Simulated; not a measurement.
## MgSe, alloy series

Take MgSe in the rock salt structure (space group Fm-3m, No. 225; a = 5.508 Å) as the base.

The other end (x = 1) is MgO in the rock salt structure (space group Fm-3m, No. 225): 9.62 Å³/atom, gap 4.46 eV.

O replaces a fraction x of Se; each row is one arrangement (x, atoms in the cell, starting space group), with cell and atoms relaxed only within that space group. Distortions that break the symmetry could lower the energy and change the gap.

Method: PBE (PAW, no SOC).

Notes on the quantities. bowing parameter b of this ordering: Eg = [1−x] Eg[0] + x Eg[1] − b x [1−x].

```csv
case,mixing energy,volume per atom,bowing parameter b of this ordering
base,–,20.89 Å³,–
"x(O) = 0.25, 8 atoms, Cmmm",+0.248 eV/atom,18.49 Å³,10.9 eV
"x(O) = 0.25, 8 atoms, Pm-3m",+0.331 eV/atom,18.53 Å³,5.3 eV
"x(O) = 0.333, 6 atoms, Immm",+0.251 eV/atom,17.06 Å³,7.9 eV
"x(O) = 0.5, 4 atoms, P4/mmm",+0.530 eV/atom,15.90 Å³,3.4 eV
"x(O) = 0.5, 8 atoms, P4/nmm",+0.256 eV/atom,16.68 Å³,6.4 eV
"x(O) = 0.75, 8 atoms, I4/mmm",+0.382 eV/atom,12.82 Å³,3.6 eV
"x(O) = 0.75, 8 atoms, Cmmm",+0.359 eV/atom,12.47 Å³,16.4 eV
```

These are small ordered cells, not random alloys; other orderings at the same x differ. Whether these cells are dynamically stable was not tested.
